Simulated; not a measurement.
## CsPbBr3, pressure series

Take CsPbBr3 in the cubic perovskite structure (space group Pm-3m, No. 221) as the base.

```xyz
5
Lattice="5.8721 0.0000 0.0000 0.0000 5.8721 0.0000 0.0000 0.0000 5.8721" Properties=species:S:1:pos:R:3 pbc="T T T"
Cs     0.0000     0.0000     0.0000
Pb     2.9360     2.9360     2.9360
Br     0.0000     2.9360     2.9360
Br     2.9360     2.9360     0.0000
Br     2.9360     0.0000     2.9360
```

Cell and atoms are relaxed at each pressure.

Level of theory: DFT with PBEsol, PAW potentials and a 420 eV plane-wave cutoff, spin-orbit coupling left out.

Notes on the quantities. enthalpy: H = E + PV relative to the base's energy.

```json
[
 {"change": "base", "band gap": "1.43 eV", "volume per atom": "40.50 Å³", "enthalpy": "–"},
 {"change": "pressure −2 GPa", "band gap": "1.86 eV", "volume per atom": "45.89 Å³", "enthalpy": "-0.53 eV/atom"},
 {"change": "pressure −1 GPa", "band gap": "1.63 eV", "volume per atom": "42.69 Å³", "enthalpy": "-0.26 eV/atom"},
 {"change": "pressure 1.8 GPa", "band gap": "1.11 eV", "volume per atom": "?", "enthalpy": "+0.44 eV/atom"},
 {"change": "pressure 4.2 GPa", "band gap": "0.73 eV", "volume per atom": "35.21 Å³", "enthalpy": "+0.98 eV/atom"},
 {"change": "pressure 9 GPa", "band gap": "?", "volume per atom": "31.91 Å³", "enthalpy": "+1.99 eV/atom"},
 {"change": "pressure 18 GPa", "band gap": "zero", "volume per atom": "28.27 Å³", "enthalpy": "+3.67 eV/atom"},
 {"change": "pressure 30 GPa", "band gap": "zero", "volume per atom": "25.37 Å³", "enthalpy": "+5.67 eV/atom"},
 {"change": "pressure 45 GPa", "band gap": "zero", "volume per atom": "23.02 Å³", "enthalpy": "+7.93 eV/atom"},
 {"change": "pressure 60 GPa", "band gap": "zero", "volume per atom": "21.39 Å³", "enthalpy": "+10.00 eV/atom"}
]
```

**Question.** Fill in the withheld entries from the trend.

**Answer.** 
- pressure 1.8 GPa, volume per atom: 37.74 Å³
- pressure 9 GPa, band gap: 0.11 eV

A case with no gap was solved on a k-mesh chosen for an insulator, which is coarse for it. With Pb present, leaving out spin-orbit coupling can change the band edges. Load acts through the strain it causes; cell and atoms are relaxed under it. No phonon test of stability was made. Competing high-pressure phases were not computed. The final runs are not spin-polarised. Many cubic perovskites are stable only at high temperature; tilts and polar distortions were not tested. This is not the structure that CsPbBr3 has at room temperature and ambient pressure. A zero or small gap of CsPbBr3 under pressure 9 GPa, CsPbBr3 under pressure 18 GPa, CsPbBr3 under pressure 30 GPa and CsPbBr3 under pressure 45 GPa can be the functional's error rather than a property of the material.
